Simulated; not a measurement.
A computed series for W2C: element substitutions

The reference is W2C (space group P-31m, No. 162; a = 5.201 Å, c = 4.737 Å; a cell from a computed database, its experimental status unchecked).

Each row replaces one element on all its sites; cell and atoms are relaxed.

All numbers come from PBEsol/PAW, no SOC.

```
variant  shortest interatomic distance      density  c/a ratio
-------  -----------------------------  -----------  ---------
base                           2.088 Å  17.05 g/cm³      0.911
C → Sn                         2.460 Å  12.99 g/cm³        ___
W → Os                         2.078 Å  18.79 g/cm³        ___
C → Mo                         2.648 Å          ___      1.368
```

Question: Some entries are withheld; estimate them.

Answer: 
- C → Sn, c/a ratio: 1.258
- W → Os, c/a ratio: 1.033
- C → Mo, density: 13.78 g/cm³

Whether these cells are dynamically stable was not tested. As relaxed here, SnW2, Os2C and MoW2 are hypothetical phases, not in the database extracts checked. The final runs are not spin-polarised. SnW2 and MoW2 changed shape or symmetry markedly on relaxing and may have left the parent's structure type.
